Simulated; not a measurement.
The reference is AlAs in the zinc blende structure (space group F-43m, No. 216; a = 5.6765 Å).

Perturbation: every Al is replaced by Ga, then cell and atoms are relaxed.

Levels (PAW, earlier PAW set): r2SCAN (500 eV, no spin-orbit coupling); HSE06 (420 eV, no spin-orbit coupling); HSE06+SOC (420 eV, noncollinear with spin-orbit coupling).

At the geometry relaxed with r2SCAN, these levels gave the following band gaps, in shuffled order: (a) 1.37 eV, (b) 0.97 eV, (c) 1.25 eV.

Q: Match each gap to its level.

A: (a) HSE06; (b) r2SCAN; (c) HSE06+SOC.

Single points use the geometry relaxed with r2SCAN. The spin-orbit shifts are approximate. No phonon test of stability was made.
